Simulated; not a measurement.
Level of theory: PBE (plane waves to 420 eV, PAW).

Planar average of the electrostatic potential across the slab, in eV from the Fermi level, for a constructed model of the (111) surface of fcc Rh, a layer of V in place of the second plane (bottom of the slab: a bare face, its two planes held):

| z (Å) | V (eV) |
|---|---|
| 3.72 | 5.14 |
| 4.01 | 5.14 |
| 4.30 | 5.14 |
| 4.58 | 5.13 |
| 4.87 | 5.13 |
| 5.16 | 5.12 |
| 5.44 | 5.09 |
| 5.73 | 5.04 |
| 6.02 | 4.93 |
| 6.30 | 4.69 |
| 6.59 | 4.18 |
| 6.88 | 3.08 |
| 7.16 | 0.63 |
| 7.45 | -6.23 |
| 7.73 | -17.01 |
| 8.02 | -24.61 |
| 8.31 | -24.37 |
| 8.59 | -16.49 |
| 8.88 | -5.98 |
| 9.17 | -0.57 |
| 9.45 | -1.73 |
| 9.74 | -9.71 |
| 10.03 | -20.20 |
| 10.31 | -25.71 |
| 10.60 | -23.16 |
| 10.89 | -13.92 |
| 11.17 | -4.14 |
| 11.46 | -0.81 |
| 11.74 | -4.20 |
| 12.03 | -14.00 |
| 12.32 | -23.16 |
| 12.60 | -25.58 |
| 12.89 | -19.84 |
| 13.18 | -9.31 |
| 13.46 | -1.39 |
| 13.75 | 0.13 |
| 14.04 | -3.46 |
| 14.32 | -13.22 |
| 14.61 | -22.72 |
| 14.90 | -25.70 |
| 15.18 | -20.40 |
| 15.47 | -10.12 |
| 15.76 | -2.45 |
| 16.04 | -2.17 |
| 16.33 | -7.42 |
| 16.61 | -12.07 |
| 16.90 | -13.56 |
| 17.19 | -13.08 |
| 17.47 | -9.95 |
| 17.76 | -4.40 |
| 18.05 | -2.68 |
| 18.33 | -9.17 |
| 18.62 | -19.39 |
| 18.91 | -25.39 |
| 19.19 | -23.24 |
| 19.48 | -14.18 |
| 19.77 | -3.97 |
| 20.05 | 1.16 |
| 20.34 | 3.02 |
| 20.62 | 3.87 |
| 20.91 | 4.26 |
| 21.20 | 4.44 |
| 21.48 | 4.53 |
| 21.77 | 4.57 |
| 22.06 | 4.59 |
| 22.34 | 4.60 |
| 22.63 | 4.60 |
| 22.92 | 4.61 |
| 23.20 | 4.61 |

Set-up: 6 atoms, 11.2 Å thick at the start with caps and adatoms (thin: gaps and levels are the slab's own); mesh 16x16x1; 0.1 eV smearing; dipole correction on; 2 atoms held, the rest relaxed; symmetry of the start imposed; spin-polarised, no spin-orbit, no U. The starting moment vanished. In PBE it is, or lies within 0.01 eV a 1x1 cell of, the lowest of the 2 structures of its composition computed so far; subsurface sites and larger cells were not tried.

Q: The surface cell has an area of 6.35 Å². What dipole along the normal does the step between the two vacuum levels imply?

A: the top vacuum level lies 0.53 eV below the bottom one; p = −ε₀ A ΔV (ε₀ = 0.005526 e/(V·Å)) gives 0.02 e·Å a cell.
